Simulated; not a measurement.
# BaF2 (0 0 1) on rock-salt PbTe (0 0 1) (film strained to the substrate, faces as cut)

A periodic stack without vacuum, BaF2 (0 0 1) on rock-salt PbTe (0 0 1) (film strained to the substrate, faces as cut): substrate slab Pb4Te4, film Ba4F8, surface cells [[1, 0], [1, 1]] and [[1, 0], [1, 1]], film strained by +5.2 and +5.2 %, faces PbTe/PbTe and F/Ba as cut (like faces can put a slab off its formula).

The start was prepared with a machine-learned potential, and the result is one local minimum, with the in-plane cell held and forces under 0.04 eV/Å; the film can end far from its bulk form.

Computed with PBE (plane waves to 420 eV, PAW). Spin–orbit coupling is left out; the runs are not spin-polarised. Its k-point mesh 5×5×1, Fermi–Dirac width 0.05 eV.

interface area: 21.6 Å²
period: 26.32 Å
gaps between the outermost planes at the two interfaces: 2.25 and 2.82 Å
Ba–Pb contacts across the interfaces within 1.22 times the sum of covalent radii: 4, mean 4.26 Å
Ba–Te contacts across the interfaces within 1.22 times the sum of covalent radii: 2, mean 3.65 Å
F–Pb contacts across the interfaces within 1.22 times the sum of covalent radii: 1, mean 2.25 Å
two interfaces: unlike, so that offsets are their mean

```
CELL_PARAMETERS angstrom
      4.64646    -0.00022    -0.03636
     -0.00038     4.64563    -0.10074
      0.18758     0.59970    26.30966
ATOMIC_POSITIONS crystal
  Pb 0.97024 0.87163 0.18516
  Pb 0.47047 0.36855 0.06069
  Pb 0.96425 0.86583 0.44454
  Pb 0.47139 0.37493 0.31453
  Te 0.47019 0.36996 0.17371
  Te 0.95180 0.87289 0.03817
  Te 0.46866 0.37244 0.42835
  Te 0.97089 0.87415 0.29993
  Ba 0.44623 0.86311 0.70154
  Ba 0.94695 0.36312 0.58627
  Ba 0.44883 0.86414 0.93114
  Ba 0.94761 0.36311 0.81741
  F  0.94579 0.86311 0.65143
  F  0.44425 0.36317 0.66161
  F  0.44672 0.36383 0.55056
  F  0.95208 0.86357 0.52991
  F  0.94853 0.86255 0.88458
  F  0.44886 0.36295 0.89121
  F  0.44762 0.36089 0.77526
  F  0.94738 0.86225 0.76940
```
